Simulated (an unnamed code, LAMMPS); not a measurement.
Crystalline Si, 1000 atoms, one frame of classical dynamics at 200 K, cell scaled from the potential's lattice parameter to the PBE one and held. Cell 27.35 × 27.35 × 27.35 Å, Si1000, 1000 atoms. Prepared with modified Tersoff potential of Kumagai et al. (Si.tersoff.mod) run with LAMMPS: 30 ps at 200 K at fixed volume, last frame. The 60 atoms nearest one atom, with forces from PBE, support functions at accuracy medium on the grid of 420 eV (unnamed code) on the whole cell:

| x (Å) | y | z | Fx (eV/Å) | Fy | Fz |
|---|---|---|---|---|---|
| 0.000 | 0.000 | 0.000 | -0.22 | 0.18 | 0.51 |
| 1.300 | 1.337 | -1.375 | 0.31 | 0.33 | -0.04 |
| -1.337 | -1.289 | -1.389 | -0.42 | -0.19 | -0.21 |
| 1.308 | -1.420 | 1.366 | 0.38 | 0.28 | -0.38 |
| -1.365 | 1.425 | 1.343 | 0.20 | 0.34 | -0.31 |
| 2.667 | 0.028 | 2.688 | -0.17 | -0.66 | 0.27 |
| -2.711 | 0.047 | 2.654 | -0.40 | 0.10 | 0.39 |
| 2.599 | -0.029 | -2.765 | 0.31 | 0.32 | -0.21 |
| -2.714 | -2.654 | -0.044 | -0.08 | -0.04 | 0.55 |
| 2.747 | 2.669 | -0.030 | -0.28 | 0.46 | -0.39 |
| -0.004 | -2.667 | -2.751 | -0.14 | -0.31 | 0.10 |
| 2.625 | -2.802 | -0.075 | 0.42 | 0.56 | 0.23 |
| -0.067 | -2.711 | 2.724 | -0.04 | -0.59 | 0.08 |
| -0.020 | 2.739 | -2.744 | 0.12 | 0.20 | 0.16 |
| -2.745 | 0.039 | -2.770 | 0.18 | -0.06 | -0.24 |
| 0.000 | 2.798 | 2.751 | 0.25 | -0.43 | -0.61 |
| -2.697 | 2.878 | -0.027 | -0.14 | -0.50 | 0.30 |
| 4.003 | -1.330 | -1.431 | -0.08 | -0.62 | 0.36 |
| 4.043 | 1.344 | 1.357 | 0.31 | 0.11 | -0.15 |
| 1.267 | 1.306 | 4.087 | 0.43 | 0.74 | -0.17 |
| -1.425 | -1.338 | 4.030 | -0.33 | -0.18 | 0.87 |
| -4.029 | 1.443 | -1.411 | -0.08 | 0.11 | 0.34 |
| 1.417 | 4.101 | 1.294 | -0.27 | -0.23 | 0.47 |
| -4.121 | -1.307 | 1.362 | 0.15 | -0.56 | -0.16 |
| -1.400 | -4.116 | 1.333 | -0.14 | 0.45 | -0.11 |
| 1.277 | -1.346 | -4.182 | -0.03 | 0.20 | 0.46 |
| 1.295 | -4.160 | -1.439 | -0.06 | 0.17 | 0.06 |
| -1.399 | 1.459 | -4.120 | -0.18 | -0.40 | -0.25 |
| -1.319 | 4.189 | -1.397 | 0.35 | -0.27 | 0.44 |
| 5.370 | 0.063 | -0.104 | 0.40 | -0.39 | 0.37 |
| -5.374 | 0.058 | -0.061 | -0.73 | 0.28 | 0.43 |
| -0.071 | 0.012 | 5.462 | -0.28 | -0.49 | 0.02 |
| -0.063 | 0.025 | -5.496 | -0.41 | 0.39 | -0.18 |
| -0.067 | -5.498 | -0.036 | 0.28 | -0.15 | 0.26 |
| 0.021 | 5.516 | 0.048 | 0.24 | -0.13 | -0.54 |
| 4.034 | -1.385 | 4.037 | -0.37 | -0.19 | -0.11 |
| 4.043 | 1.361 | -4.036 | -0.28 | -0.43 | -0.78 |
| -1.380 | -4.018 | -4.086 | -0.12 | -0.17 | -0.59 |
| 4.072 | -4.052 | 1.324 | -0.32 | -0.29 | -0.02 |
| -4.174 | -3.978 | -1.310 | 0.24 | -0.19 | -0.17 |
| -4.055 | 1.410 | 4.067 | 0.02 | -0.32 | 0.32 |
| 1.287 | -4.105 | 4.098 | 0.21 | 0.32 | 0.21 |
| 1.359 | 4.061 | -4.127 | 0.21 | 0.28 | 0.45 |
| 4.087 | 4.082 | -1.426 | -0.03 | 0.08 | 0.81 |
| -1.318 | 4.103 | 4.140 | -0.58 | 0.56 | 0.16 |
| -4.183 | -1.343 | -4.098 | 0.21 | 0.66 | -0.01 |
| -4.073 | 4.182 | 1.428 | 0.15 | 0.05 | -0.06 |
| 5.423 | -2.666 | 2.644 | -0.19 | -0.36 | 0.28 |
| -2.829 | -5.303 | -2.726 | 0.16 | -0.65 | 0.10 |
| 5.400 | 2.703 | 2.707 | 0.54 | 0.06 | 0.44 |
| 2.639 | -2.685 | -5.447 | 0.63 | -0.32 | -0.60 |
| 2.666 | 2.689 | 5.441 | 0.23 | -0.01 | -0.29 |
| 5.387 | 2.719 | -2.763 | 0.83 | 0.24 | -0.11 |
| -5.502 | -2.606 | -2.657 | -0.28 | -0.62 | -0.58 |
| 5.419 | -2.675 | -2.785 | -0.13 | -0.34 | 0.15 |
| 2.713 | 5.449 | -2.705 | -0.27 | 0.26 | -0.49 |
| 2.707 | -5.426 | 2.759 | 0.04 | 0.15 | -0.35 |
| 2.732 | 5.464 | 2.688 | 0.12 | 0.10 | 0.44 |
| -2.825 | -5.422 | 2.693 | 0.51 | 0.18 | 0.40 |
| -5.440 | 2.748 | 2.751 | -0.24 | 0.54 | -0.01 |
